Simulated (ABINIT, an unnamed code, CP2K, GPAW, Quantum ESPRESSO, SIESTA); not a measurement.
## One structure in several programs: CsPbCl3 (Pm-3m, 5 atoms in the cell)

Self-consistent single point.

```xyz
5
Lattice="5.7110 0.0000 0.0000 0.0000 5.7110 0.0000 0.0000 0.0000 5.7110" Properties=species:S:1:pos:R:3 pbc="T T T"
Cs     0.0000     0.0000     0.0000
Pb     2.8555     2.8555     2.8555
Cl     2.8555     0.0000     2.8555
Cl     0.0000     2.8555     2.8555
Cl     2.8555     2.8555     0.0000
```

Shared settings, as the unnamed code writes them: kpoints.mp_grid.grid = 5 5 5; scf.occupations.method = fermi_dirac; scf.occupations.width = 0.02 eV. Potentials and cutoffs stand in the table.

```json
[
 {"code": "ABINIT", "model": "LDA (PW92), PAW (JTH v2.0 LDA PAW)", "pressure (GPa)": "-2.51", "cutoff": "52 Ry"},
 {"code": "SIESTA", "model": "LDA PW92, numerical atomic orbitals DZP, PseudoDojo LDA standard norm-conserving potentials (rewritten from UPF to PSML)", "pressure (GPa)": "-3.48", "cutoff": "grid 350 Ry"},
 {"code": "Quantum ESPRESSO", "model": "LDA (PW92), PseudoDojo standard norm-conserving (LDA) pseudopotentials", "pressure (GPa)": "-2.39", "cutoff": "60 Ry"},
 {"code": "GPAW", "model": "LDA (Perdew-Wang 92), GPAW PAW datasets LDA (gpaw-data 1.0.1)", "pressure (GPa)": "-2.50", "cutoff": "600 eV"},
 {"code": "CP2K", "model": "LDA (Pade form), GPW, DZVP-MOLOPT-PBE-GTH basis, GTH-PBE potentials (POTENTIAL_UZH)", "pressure (GPa)": "-1.07", "cutoff": "grid 500 Ry"},
 {"code": "unnamed code", "model": "LDA (PW92), default PAW files made with PBE", "pressure (GPa)": "-2.39", "cutoff": "420 eV"}
]
```

On the unnamed code's run: spin-orbit coupling is off.

The spread over the programs that give each value: pressure within 2.41 GPa.

SIESTA and CP2K use small atom-centred bases, whose incompleteness enters pressures, forces and empty levels differently from a plane-wave cutoff. The unnamed code's pressure is given at a fixed set of plane waves, as the other plane-wave codes print theirs. In the pressure, SIESTA (by 1.03) and CP2K (by 1.38) lie more than 1 GPa from the median of the plane-wave programs.

This mesh misses zone-boundary points where a band edge of such crystals can lie, so no gaps are given.

The starting cell has typed, rounded lattice constants, without a prior relaxation at this level. Its lattice was rescaled by a random factor within 2.5 % of one.

Left out of this page: Elk and FLEUR (not drawn, or without a comparable value).

Keys are those of the unnamed code.
